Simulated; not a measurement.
Functionals compared on NH3 on the 1x1 (111) surface of fcc Pt, one in a 2x2 cell, started at the site 'bridge Pt-Pt (span 2.8 Å)', in the program (plane waves, PAW). The structure was relaxed with PBE; the other rows are single points on it, each with its references at the same level. Cutoff 420 eV.

Model: 20-atom slab, 6.9 Å thick at the start under the adsorbate (thin: gaps and levels are the slab's own), 6x6x1 mesh, Fermi-Dirac 0.1 eV, dipole correction, 8 atoms held, the rest relaxed; no symmetry held; no spin, no spin-orbit, no U, no dispersion correction. In the relaxation NH3 left the bridge and ended on top of a single Pt atom, bonded through N (N-Pt 2.15 Å); all values are for this atop structure. In PBE it is, or lies within 0.03 eV of, the lowest of the starts that converged. These notes are the PBE run's. Adsorption energies are against NH3(g). A negative adsorption energy means that the adsorbate is more stable on the surface than in its reference.

```csv
functional,adsorption energy (eV),work function of the top face (eV),change of the work function (eV),rough cost of the single point
PBE,-0.61,2.62,-3.06,–
RPBE,[?],[?],[?],about 6 core-minutes (a rough figure)
```

### Question
What belongs in the gaps?

### Answer

- RPBE, adsorption energy (eV): -0.30
- RPBE, work function of the top face (eV): 2.52
- RPBE, change of the work function (eV): -3.00

The program is an electronic-structure code.
